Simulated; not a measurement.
Structures of equal composition on the (111)B surface of 3C silicon carbide (C plane on top): (√3x√3)R30° B adatom at H3; (√3x√3)R30° B adatom at T4. The slabs share one bottom face, and each structure is named by its start. These are constructed structures in small cells; real faces may alloy, dewet or reconstruct in larger ones, and not all known structures of the face are among them. Slabs of about 11 Å with all that they carry, Fermi-Dirac smearing of 0.025 eV. Bottom of the slabs: H caps. Relaxed from the named starts with such symmetry as they have, on meshes of like density; energies extrapolated to zero smearing; no spin-orbit coupling, no U. Spin-polarised runs, if any, are marked in brackets, and their order is one that fits the cell; the others ran without spin. Where a second, spin-polarised start was run, the lower counts.

Host crystal: 3C silicon carbide, with a band gap (PBE, scalar-relativistic without spin-orbit coupling).

These are PBE (plane waves to 420 eV, PAW) values and carry that method's errors.

Question: Order them by energy per 1x1 cell (lowest first) at the level PBE.

Answer: (√3x√3)R30° B adatom at H3 (0.000 eV, gap 1.66 eV on the mesh), (√3x√3)R30° B adatom at T4 (0.260 eV, gap 1.79 eV on the mesh)
